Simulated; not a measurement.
Migration barriers: Sn vacancy in orthorhombic SrSnO3, charge state -4

System: Sn vacancy in orthorhombic SrSnO3 (charge state -4). The numbers are results of PBE, PAW (plane waves to 420 eV), not measurements.

Cell of 80 host sites held at the relaxed PBE lattice; one k-point at (0.250, 0.250, 0.250); Fermi-Dirac width 0.01 eV, spin-restricted; finite-size errors left in. No zero-point or tunnelling terms. The charge state is imposed; whether it is stable for some Fermi level was not computed. Forms of the defect that were not tried may lie lower.

Barriers: single points on a 2×2×2 k-point mesh shifted by half a step at the bands' geometries.

```
Route                                       Start site over the lowest site run (eV)  Hop (Å)  Forward barrier (eV)  Backward barrier (eV)                                    Neighbours at the start                      Neighbours at the saddle  Saddle order  Forward, on the band's own sampling (eV)
------------------------------------------  ----------------------------------------  -------  --------------------  ---------------------  ---------------------------------------------------------  --------------------------------------------  ------------  ----------------------------------------
a nearby Sn atom hops onto the vacant site                                      0.00     4.25                  5.00                   5.00  O at 1.97, O at 2.07, 2 O at 2.10, O at 2.12, O at 2.15 Å  O at 1.86, O at 1.98, O at 2.02, O at 2.08 Å   not checked                                      5.00
```

Paths come from nudged elastic bands with a climbing image.  

The whole set of runs took very roughly 2.2 core-hours.
